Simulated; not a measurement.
We consider MgSe (P6₃mc, No. 186, 4 atoms in the cell; start mp-1018040; a measured phase of this formula has another space group), described by dielectric-dependent PBEsol hybrid (PAW).

Settings: plane-wave cutoff 460 eV, 9×9×4 k mesh (along the axes of the cell as run), Fermi–Dirac smearing 0.01 eV, scalar-relativistic PAW data made under PBE.

Cell (relaxed with PBEsol):

```
CELL_PARAMETERS angstrom
      4.21934     0.00000     0.00000
     -2.10967     3.65406     0.00000
      0.00000     0.00000     6.78460
ATOMIC_POSITIONS crystal
  Mg 0.66667 0.33333 0.49766
  Mg 0.33333 0.66667 0.99766
  Se 0.66667 0.33333 0.87734
  Se 0.33333 0.66667 0.37734
```

Q: Estimate the band gap that the calculation returns.

A: 
band gap: 3.90 eV (on the SCF k mesh)

Note: cell and atoms aren't relaxed at this level (pressure -0.5 GPa).

Spin–orbit coupling is not included.

A start named mp-… is a Materials Project structure, which need not be a measured phase.
